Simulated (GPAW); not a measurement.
A self-consistent single point of KNbO3 (Pm-3m, 5 atoms in the cell) with GPAW.

Level of theory: PBE, GPAW PAW datasets PBE (gpaw-data 1.0.1) (plane waves; GPAW).

```yaml
crystal:
  lattice:
    - [3.93570, 0.00000, 0.00000]
    - [0.00000, 3.93570, 0.00000]
    - [0.00000, 0.00000, 3.93570]
  atoms:
    - { symbol: K, position: [0.00000, 0.00000, 0.00000] }
    - { symbol: Nb, position: [0.50000, 0.50000, 0.50000] }
    - { symbol: O, position: [0.00000, 0.50000, 0.50000] }
    - { symbol: O, position: [0.50000, 0.00000, 0.50000] }
    - { symbol: O, position: [0.50000, 0.50000, 0.00000] }
```

Reference input (self-consistent single point, DFT PBE, plane waves, GPAW PAW datasets PBE (gpaw-data 1.0.1)): mode = pw; ecut = 950 eV; xc = PBE; kpts = 4 4 4; mesh shift (steps) = 0 0 0; occupations.name = fermi-dirac; occupations.width = 0 eV; nbands = -6; convergence.density = 1e-05 e/electron; convergence.energy = 1e-05 eV/electron; convergence.bands = -4; symmetry.symmorphic = false. This run's input differs from it in these lines:

```diff
@@ -17,3 +17,3 @@
             xc='PBE',
-            kpts={'size': (4, 4, 4), 'gamma': True},
+            kpts=(1, 1, 1),
             occupations=FermiDirac(0.0),
```

The program printed (abridged):

```
     iter     time        total  log10-change:
                         energy   eigst   dens
iter:   1 --:--:--   -36.951965   +0.41
iter:   2 --:--:--   -32.686335   -0.64  -0.79
iter:   3 --:--:--   -17.963604   +0.33  -0.84
iter:   4 --:--:--   -31.064824   -0.09  -1.10
iter:   5 --:--:--   -22.533210   -0.03  -0.75
   [... 111 lines left out ...]
iter: 117 --:--:--   -18.385454   -3.02  -1.38
iter: 118 --:--:--   -18.447757   -3.43  -1.38
iter: 119 --:--:--   -33.698259   -0.23  -1.37
iter: 120 --:--:--   -19.572334   -0.76  -0.72

Did not converge!

Here are some tips:

1) Make sure the geometry and spin-state is physically sound.
2) Use less aggressive density mixing.
3) Solve the eigenvalue problem more accurately at each scf-step.
4) Use a smoother distribution function for the occupation numbers.
5) Try adding more empty states.
6) Use enough k-points.
7) Don't let your structure optimization algorithm take too large steps.
8) Solve the Poisson equation more accurately.
9) Better initial guess for the wave functions.

See details here:

    https://gpaw.readthedocs.io/documentation/convergence.html
Traceback (most recent call last):
   [... frames left out ...]
gpaw.KohnShamConvergenceError: Did not converge!  See text output for help.
```

The run ended unconverged after 120 iterations. 

The starting cell comes from a database of computed structures (which also holds hypothetical and non-ambient phases and stackings), without a prior relaxation at this level. Its lattice was rescaled by a random factor within 2.5 % of one.

Cost on one core of a shared machine: roughly 40 s.
